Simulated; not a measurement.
Consider PbSe in the rock salt structure (space group Fm-3m, No. 225; a = 6.178 Å). Axes: x, y, z lie along the cube axes.

All numbers come from an electronic-structure code, r2SCAN, PAW, cutoff 500 eV, no spin-orbit coupling.

Strains are applied to the cell and any free atomic positions relax.

One change was made to it. Results:

```tsv
quantity	base	after
valley order (the lowest conduction-band minima on the path, energy above the VBM, named in the base's zone)	L along ⟨111⟩ 0.66 eV; a point along ⟨110⟩, about 0.6 Å⁻¹ from Γ 1.46 eV	L along [1-11] 0.63 eV; a point along [101], about 0.6 Å⁻¹ from Γ 1.43 eV
energy relative to the base (free energy F)	0 meV/atom	+1.3 meV/atom
```

Task: What was done to the base?
A) uniaxial strain ε_yy = −1.03 %
B) uniaxial strain ε_xx = +1.00 %
C) isotropic strain −1.37 %

Result: A, uniaxial strain ε_yy = −1.03 %. For comparison, the valley order in the other runs: uniaxial strain ε_xx = +1.00 % gives L along [111] 0.69 eV; a point along [011], about 0.6 Å⁻¹ from Γ 1.49 eV; a point along [100], about 0.4 Å⁻¹ from Γ 2.18 eV; isotropic strain −1.37 % gives L along ⟨111⟩ 0.52 eV; a point along ⟨110⟩, about 0.6 Å⁻¹ from Γ 1.36 eV.

With Pb present, leaving out spin-orbit coupling can change the band edges. Strain along one cube axis keeps all four L valleys equivalent but splits the ⟨110⟩ ones, of which the path takes in only those at right angles to the strain axis. Stability against distortions was not tested.
